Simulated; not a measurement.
Effect of isotropic strain −5.76 % on Mg2Ge

The reference is Mg2Ge in the anti-fluorite structure (space group Fm-3m, No. 225; a = 6.367 Å).

Now apply this change: every lattice vector is shortened by 5.76 %; the atoms relax in the strained cell.

Calculations: DFT with r2SCAN, PAW potentials and a 500 eV plane-wave cutoff, without spin-orbit coupling. Settings: 9×9×9 k-points, 0.05 eV Fermi–Dirac smearing.

| quantity | base | changed | shift |
|---|---|---|---|
| space group | Fm-3m (No. 225) | Fm-3m (No. 225) | – |
| energy relative to the base (free energy F) | 0 meV/atom | +133 meV/atom | +133 meV/atom |
| pressure | -0.01 GPa | 14.16 GPa | +14.17 GPa |
| band gap | 0.44 eV | 0.27 eV | -0.17 eV |
| gap character | indirect, Γ → X | indirect, Γ → X | – |
| smallest direct gap | 1.67 eV | 2.60 eV | +0.93 eV |
| width of the top valence band | 2.76 eV | 3.18 eV | +0.413 eV |
| electron mass | 0.53 mₑ along k, 0.19 mₑ across (at X) | 0.54 mₑ along k, 0.18 mₑ across (at X) | – |
| hole mass (degenerate bands, along [100]) | 0.11, 0.34, 0.34 mₑ (at Γ) | 0.16, 0.35, 0.35 mₑ (at Γ) | – |

Final structure:

```xyz
3
Lattice="0.0000 3.0002 3.0002 3.0002 0.0000 3.0002 3.0002 3.0002 0.0000" Properties=species:S:1:pos:R:3 pbc="T T T"
Ge     0.0000     0.0000     0.0000
Mg     1.5001     1.5001     1.5001
Mg     4.5003     4.5003     4.5003
```

Masses are band curvatures over ±0.01 Å⁻¹ around the edge. Along k means along the line from Γ to the band edge. No phonon test of stability was made. The zero or small gap of Mg2Ge under isotropic strain −5.76 % can change with the level of theory.
